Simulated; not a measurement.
The parent structure is an 8-atom supercell of MnSi (space group P2_13, No. 198; a = 4.470 Å; ferromagnetic) at its relaxed geometry.

Computed with PBEsol, scalar-relativistic without spin-orbit coupling.

Base values:

| Item | Value |
|---|---|
| Distance from the defect site to the one Si atom that is nearest in the perfect cell | 2.26 Å |
| Pressure | 0.0 GPa |

Perturbation: a neutral Hg on a Mn site, atoms relaxed at fixed cell, starting from a slightly rattled geometry.

Tabulated Pauling electronegativity and covalent radius: Mn 1.55, 1.39 Å; Hg 2.00, 1.32 Å.

Question: What happens to the distance from the defect site to that same Si atom, pressure and largest displacement of a host atom from its site in the perfect cell?

Answer: The distance from the defect site to that Si atom grows by 0.22 Å, from 2.26 Å to 2.48 Å, so that three other Si atoms, at 2.41 Å, are now nearer to Hg; the pressure goes from zero to 29.5 GPa; the largest displacement of a host atom from its site in the perfect cell is 0.22 Å.

Other magnetic orders, which the real material may have, were not ruled out. The cell is small, so the values are those of an ordered compound at a high defect concentration; dilute-limit values will differ. The defect cell is spin-polarised and ends with 2.7 μB, a fractional moment that hangs on the mesh and smearing.
